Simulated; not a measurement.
Band-edge transport in monolayers: monolayer SnSe2 under several functionals (unnamed code without spin-orbit coupling). The PBE cell:

```xyz
3
Lattice="3.8681 0.0000 0.0000 -1.9341 3.3499 0.0000 0.0000 0.0000 19.0997" Properties=species:S:1:pos:R:3 pbc="T T T"
Sn     0.0000     0.0000     9.5499
Se     0.0000     2.2333    11.1451
Se     1.9341     1.1166     7.9547
```

| Functional | cell relaxed with | band gap | electron conductivity mass | hole conductivity mass |
|---|---|---|---|---|
| PBE | PBE | 0.79 eV | 0.34 mₑ | 0.44 mₑ |
| HSE06 | PBE | … | … | … |

Q: Given the cheaper levels, estimate the HSE06 row.

A: 
- HSE06, band gap: 1.41 eV
- HSE06, electron conductivity mass: 0.32 mₑ
- HSE06, hole conductivity mass: 0.42 mₑ

For the band gap, PBE gives 0.79 eV and HSE06 1.41 eV: PBE lies 44 % below.

Masses are for dilute carriers at 300 K, harmonic means over directions unless an axis is named. PBE ran on a 12×12×1 k-mesh and HSE06 on 6×6×1, so the small differences in mass may come partly from the mesh. Spin-orbit coupling is left out; it can change the hole values.

Model free-standing layer, not matched to a measured one here: monolayer SnSe2.
